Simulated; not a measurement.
A series of runs on Cs2NaBiF6 (Fm-3m, 10 atoms in the cell)

```yaml
crystal:
  lattice:
    - [0.00000, 4.51826, 4.51826]
    - [4.51826, 0.00000, 4.51826]
    - [4.51826, 4.51826, 0.00000]
  atoms:
    - { symbol: F, position: [0.76000, 0.24000, 0.24000] }
    - { symbol: F, position: [0.24000, 0.76000, 0.24000] }
    - { symbol: F, position: [0.24000, 0.76000, 0.76000] }
    - { symbol: F, position: [0.76000, 0.24000, 0.76000] }
    - { symbol: F, position: [0.24000, 0.24000, 0.76000] }
    - { symbol: F, position: [0.76000, 0.76000, 0.24000] }
    - { symbol: Na, position: [0.50000, 0.50000, 0.50000] }
    - { symbol: Bi, position: [0.00000, 0.00000, 0.00000] }
    - { symbol: Cs, position: [0.25000, 0.25000, 0.25000] }
    - { symbol: Cs, position: [0.75000, 0.75000, 0.75000] }
```

Base run A: PBEsol, default PAW files made with PBE, self-consistent single point.

Its settings: basis.ecutwfc = 420 eV; kpoints.mp_grid.grid = 4 4 4; hamiltonian.xc = pbesol; hamiltonian.pseudopotentials = {kind: paw} (the program's default PAW files); scf.occupations.method = methfessel_paxton; scf.occupations.width = 0.1 eV.

The starting cell comes from a database of published, mostly measured structures (it also holds non-ambient and calculated ones), without a prior relaxation at this level. Its lattice was rescaled by a random factor within 2.5 % of one. Spin-orbit coupling is off. In the base run, with a pressure of about 5 GPa the cell is away from its equilibrium volume at this level. In the base run, forces exceed 1 eV/Å. The program's pressure includes its estimate of the finite-basis (Pulay) stress.

ΔF is the free energy per atom less that of run A. 

Runs:
- B: scf.mixing.preconditioner: default (the program chose Resta) → none
- C: scf.mixing.preconditioner: default (the program chose Resta) → kerker
- D: scf.mixing.preconditioner: default (the program chose Resta) → kerker_dos
- E: scf.mixing.preconditioner: default (the program chose Resta) → resta; scf.mixing.eps_inf: default → 5
- F: scf.mixing.preconditioner: default (the program chose Resta) → ldos
- G: scf.mixing.preconditioner: default (the program chose Resta) → local_kerker
- H: scf.mixing.preconditioner: default (the program chose Resta) → kerker; scf.mixing.q_tf: default → 0.2
- I: scf.mixing.preconditioner: default (the program chose Resta) → kerker; scf.mixing.q_tf: default → 0.5
- J: scf.mixing.preconditioner: default (the program chose Resta) → kerker; scf.mixing.q_tf: default → 1.5

```json
[
 {"run": "A", "ΔF (meV/atom)": "0.00", "pressure (GPa)": "5.21", "largest force (eV/Å)": "1.388", "gap on the mesh (eV)": "4.806", "iterations": "7"},
 {"run": "B", "ΔF (meV/atom)": "0.00", "pressure (GPa)": "5.21", "largest force (eV/Å)": "1.388", "gap on the mesh (eV)": "4.806", "iterations": "6"},
 {"run": "C", "ΔF (meV/atom)": "0.00", "pressure (GPa)": "5.21", "largest force (eV/Å)": "1.388", "gap on the mesh (eV)": "4.806", "iterations": "8"},
 {"run": "D", "ΔF (meV/atom)": "0.00", "pressure (GPa)": "5.21", "largest force (eV/Å)": "1.388", "gap on the mesh (eV)": "4.806", "iterations": "6"},
 {"run": "E", "ΔF (meV/atom)": "0.00", "pressure (GPa)": "5.21", "largest force (eV/Å)": "1.388", "gap on the mesh (eV)": "4.806", "iterations": "7"},
 {"run": "F", "ΔF (meV/atom)": "0.00", "pressure (GPa)": "5.21", "largest force (eV/Å)": "1.388", "gap on the mesh (eV)": "4.806", "iterations": "6"},
 {"run": "G", "ΔF (meV/atom)": "0.00", "pressure (GPa)": "5.21", "largest force (eV/Å)": "1.388", "gap on the mesh (eV)": "4.806", "iterations": "6"},
 {"run": "H", "ΔF (meV/atom)": "0.00", "pressure (GPa)": "5.21", "largest force (eV/Å)": "1.388", "gap on the mesh (eV)": "4.806", "iterations": "6"},
 {"run": "I", "ΔF (meV/atom)": "0.00", "pressure (GPa)": "5.21", "largest force (eV/Å)": "1.388", "gap on the mesh (eV)": "4.806", "iterations": "6"},
 {"run": "J", "ΔF (meV/atom)": "0.00", "pressure (GPa)": "5.21", "largest force (eV/Å)": "1.388", "gap on the mesh (eV)": "4.806", "iterations": "7"}
]
```

Runs B, C, D, E, F, G, H, I, J ended on the same solution as A (within 1 meV/atom).

Keys are those of the program.
